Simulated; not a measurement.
Start of a relaxation of Be 10H (hchhhhhchh) (a stacking that need not occur in nature):

```yaml
crystal:
  lattice:
    - [2.23241, 0.00000, 0.00000]
    - [-1.11620, 1.93332, 0.00000]
    - [0.00000, 0.00000, 18.22752]
  atoms:
    - { symbol: Be, position: [0.00000, 0.00000, 0.00000] }
    - { symbol: Be, position: [0.66667, 0.33333, 0.10000] }
    - { symbol: Be, position: [0.33333, 0.66667, 0.20000] }
    - { symbol: Be, position: [0.66667, 0.33333, 0.30000] }
    - { symbol: Be, position: [0.33333, 0.66667, 0.40000] }
    - { symbol: Be, position: [0.66667, 0.33333, 0.50000] }
    - { symbol: Be, position: [0.33333, 0.66667, 0.60000] }
    - { symbol: Be, position: [0.66667, 0.33333, 0.70000] }
    - { symbol: Be, position: [0.00000, 0.00000, 0.80000] }
    - { symbol: Be, position: [0.66667, 0.33333, 0.90000] }
```

Calculation: PBE (plane waves to 420 eV, PAW). Scalar-relativistic, without spin–orbit coupling. Its k-point mesh 21×21×2, Fermi–Dirac width 0.05 eV.

Held fixed: nothing of the cell; free forces relaxed under 0.01 eV/Å.

### Question
What does it relax into, and how much energy is released?

### Answer
The energy falls by 0.059 eV, and the end has space group P-6m2, which the start had and the run cannot lower.

```yaml
crystal:
  lattice:
    - [2.25893, 0.00000, 0.00000]
    - [-1.12946, 1.95629, 0.00000]
    - [0.00000, 0.00000, 17.88239]
  atoms:
    - { symbol: Be, position: [0.00000, 0.00000, 0.99936] }
    - { symbol: Be, position: [0.66667, 0.33333, 0.10015] }
    - { symbol: Be, position: [0.33333, 0.66667, 0.20098] }
    - { symbol: Be, position: [0.66667, 0.33333, 0.30034] }
    - { symbol: Be, position: [0.33333, 0.66667, 0.40000] }
    - { symbol: Be, position: [0.66667, 0.33333, 0.49966] }
    - { symbol: Be, position: [0.33333, 0.66667, 0.59902] }
    - { symbol: Be, position: [0.66667, 0.33333, 0.69985] }
    - { symbol: Be, position: [0.00000, 0.00000, 0.80064] }
    - { symbol: Be, position: [0.66667, 0.33333, 0.90000] }
```
